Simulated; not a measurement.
Rh: response to strain

The reference is Rh in the fcc (Cu type) structure (space group Fm-3m, No. 225; a = 3.832 Å; relaxed with 0.1 eV smearing). Axes: x, y, z lie along the cube axes.

Strains are applied to the cell and any free atomic positions relax; under biaxial strain the out-of-plane vector relaxes too.

Computed with PBE, no spin-orbit coupling.

Candidates:
(a) biaxial strain −0.83 %, plane normal [111], relaxed out of plane
(b) biaxial strain +2.08 %, plane normal [111], relaxed out of plane
(c) biaxial strain −1.67 %, plane normal [111], relaxed out of plane
(d) biaxial strain −2.08 %, plane normal [111], relaxed out of plane
(e) biaxial strain +2.50 %, plane normal [111], relaxed out of plane

Notes on the quantities. in-plane stress: mean in-plane stress (compression positive).

Q: Order them by in-plane stress, lowest first.

A: (e) biaxial strain +2.50 %, plane normal [111], relaxed out of plane (-11.9 GPa), (b) biaxial strain +2.08 %, plane normal [111], relaxed out of plane (-10.2 GPa), (a) biaxial strain −0.83 %, plane normal [111], relaxed out of plane (+4.9 GPa), (c) biaxial strain −1.67 %, plane normal [111], relaxed out of plane (+10.4 GPa), (d) biaxial strain −2.08 %, plane normal [111], relaxed out of plane (+13.3 GPa)

Whether these cells are dynamically stable was not tested. The final runs are not spin-polarised. Rh lies near a magnetic instability that expansion can trigger; it was not tested.
